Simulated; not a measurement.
PBE against r2SCAN: C, tensor shear ε_xy = +0.96 %

Base system: C in the diamond structure (space group Fd-3m, No. 227; a = 3.572 Å). Axes: x, y, z lie along the cube axes.

(Cell as relaxed with PBE.)

Levels (PAW, earlier PAW set): PBE (420 eV, spin-orbit coupling left out); r2SCAN (500 eV, spin-orbit coupling left out).

Each level relaxes its own structure.

```
base                     PBE   r2SCAN
-------------------  -------  -------
volume per atom      5.70 Å³  5.64 Å³
lattice parameter a  3.572 Å  3.560 Å
band gap             4.13 eV  4.36 eV
```

It is then changed as follows: a pure shear with ε_xy = ε_yx = 0.0096; the atoms relax in the strained cell.

```json
[
 {"quantity": "smallest direct gap", "PBE": "5.29 eV", "r2SCAN": "…"},
 {"quantity": "valence-band top at Γ (three highest levels, from the VBM)", "PBE": "0.00, -0.03, -0.05 eV", "r2SCAN": "…"},
 {"quantity": "valley order (the lowest conduction-band minima on the path, energy above the VBM, named in the base's zone)", "PBE": "a point along [001], about 1.3 Å⁻¹ from Γ 4.06 eV; a point along [100], about 1.2 Å⁻¹ from Γ 4.13 eV; Γ 5.29 eV", "r2SCAN": "…"},
 {"quantity": "shift of the gap caused by the change", "PBE": "-0.07 eV", "r2SCAN": "…"}
]
```

Problem. Predict the r2SCAN column.

Solution. 
- smallest direct gap, r2SCAN: 5.59 eV
- valence-band top at Γ (three highest levels, from the VBM), r2SCAN: 0.00, -0.03, -0.04 eV
- valley order (the lowest conduction-band minima on the path, energy above the VBM, named in the base's zone), r2SCAN: a point along [001], about 1.3 Å⁻¹ from Γ 4.30 eV; a point along [100], about 1.3 Å⁻¹ from Γ 4.35 eV; Γ 5.59 eV
- shift of the gap caused by the change, r2SCAN: -0.06 eV

PBE's smallest direct gap lies 0.30 eV below r2SCAN's; both order the valleys alike. Neither level is exact; r2SCAN is the comparison here, not a measurement.

Stability against distortions was not tested.
